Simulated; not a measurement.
L1₂ (Cu3Au-type) Pt3Co, treated with RPBE (PAW).

Run with plane-wave cutoff 520 eV, 14×14×14 k mesh, Fermi–Dirac smearing 0.05 eV, spin-polarised with parallel moments, scalar-relativistic PAW data made under PBE.

Response to compression and expansion:

```
V (Å³/atom)  P (GPa)  moment (μB per cell of 4 atoms)
-----------  -------  -------------------------------
14.066         15.21                             2.82
14.365          9.50                             2.88
14.665          4.47                             2.94
14.964          0.03                             3.00
15.263         -3.88                             3.05
15.562         -7.33                             3.09
15.862        -10.36                             3.12
```
